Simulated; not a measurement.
A 65-atom cell of H interstitial started at a bond centre in zinc-blende GaP, charge +1, off equilibrium (a step of a relaxation). All values below come from PBE, PAW (plane waves to 420 eV). 2×2×2 shifted k-points, no spin polarisation. The relaxation began from host sites, with small random moves. Other starts of this defect can end lower.

```
65
Lattice="11.015 0.000 0.000 0.000 0.000 -11.015 0.000 11.015 0.000" Properties=species:S:1:pos:R:3 pbc="T T T"
Ga    -0.345     0.311     0.364
Ga     0.013     2.767    -2.758
Ga     2.765     2.772    -0.016
Ga     2.807     0.002    -2.812
P      1.381     4.134    -1.383
P      1.379     1.377    -4.130
P      4.140     1.378    -1.377
P      4.142     4.130    -4.141
Ga     0.007     5.496     0.002
Ga    -0.025     8.176    -2.803
Ga     2.823     8.226     0.029
Ga     2.770     5.498    -2.763
P      1.565     9.451    -1.557
P      1.391     6.851    -4.169
P      4.161     6.861    -1.393
P      4.173     9.621    -4.172
Ga     0.002    -0.007    -5.511
Ga    -0.022     2.789    -8.232
Ga     2.764     2.748    -5.503
Ga     2.763    -0.004    -8.243
P      1.398     4.129    -6.878
P      1.413     1.424    -9.585
P      4.139     1.382    -6.887
P      4.131     4.136    -9.635
Ga    -0.001     5.493    -5.520
Ga     0.020     8.241    -8.228
Ga     2.765     8.250    -5.520
Ga     2.752     5.510    -8.270
P      1.383     9.637    -6.877
P      1.387     6.883    -9.636
P      4.135     6.873    -6.893
P      4.135     9.648    -9.641
Ga     5.508    -0.002     0.003
Ga     5.501     2.744    -2.764
Ga     8.227     2.783     0.015
Ga     8.255    -0.017    -2.770
P      6.882     4.132    -1.396
P      6.888     1.378    -4.132
P      9.599     1.419    -1.413
P      9.640     4.124    -4.133
Ga     5.519     5.497    -0.004
Ga     5.528     8.251    -2.769
Ga     8.243     8.260    -0.007
Ga     8.272     5.505    -2.758
P      6.877     9.639    -1.381
P      6.888     6.868    -4.135
P      9.639     6.879    -1.380
P      9.640     9.644    -4.125
Ga     5.521     0.011    -5.517
Ga     5.503     2.764    -8.259
Ga     8.256     2.758    -5.506
Ga     8.223     0.029    -8.220
P      6.884     4.132    -6.884
P      6.874     1.380    -9.635
P      9.643     1.382    -6.875
P      9.631     4.141    -9.639
Ga     5.511     5.502    -5.511
Ga     5.516     8.246    -8.253
Ga     8.259     8.252    -5.497
Ga     8.253     5.509    -8.247
P      6.882     9.620    -6.880
P      6.892     6.881    -9.640
P      9.633     6.880    -6.878
P      9.584     9.597    -9.594
H      0.845    10.206    -0.890
```

### Question
Which atoms (counted from 1) feel the largest forces, and how much energy is released by the end of this relaxation?

### Answer

```tsv
atom	Fx	Fy	Fz	size (eV/Å)
H65	-3.44	3.58	3.22	5.92
P13	3.24	-3.58	-3.18	5.78
Ga1	0.09	0.28	-0.22	0.37
Ga4	0.26	0.17	-0.18	0.36
P39	0.03	-0.11	0.29	0.31
Ga11	0.07	-0.28	0.03	0.29
```
Relaxation lowers the energy by 0.53 eV.
